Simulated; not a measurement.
Defect migration in tetragonal SrTiO3: interstitial H, charge state +1. The step: a concerted move, in which H travels most; the atom moves 1.07 Å along (-0.09, 0.10, 0.10) of the unit cell; the moving atom starts with neighbours O at 0.98, 2 O at 2.04 Å and ends with O at 0.98, O at 2.02, O at 2.06 Å. DFT values are from the program (plane-wave PAW, 420 eV unless said) in a cell of 80 host sites, spin-restricted, static, with no finite-size correction. The charge state is imposed; whether it is stable for some Fermi level was not computed. Sites that were not tried may lie lower. For the PBE band: the saddle point's order was not checked, and it lies on a symmetry element of the cell, where a band can be held.

```tsv
Level	Forward barrier (eV)	Cost of the band or of the saddle's single point
CHGNet universal potential (has no charge state), its own band	0.18	-
PBE, one k-point at (0.250, 0.250, 0.250), band relaxed	0.17	about 40 core-minutes (a rough figure)
PBE, a 2×2×2 k-point mesh shifted by half a step, same geometries	0.16	around 3.0 core-minutes (rough)
r2SCAN at 500 eV, one k-point at (0.250, 0.250, 0.250), same geometries	0.16	very roughly 90 core-seconds
```

The program is a code for electronic structure.
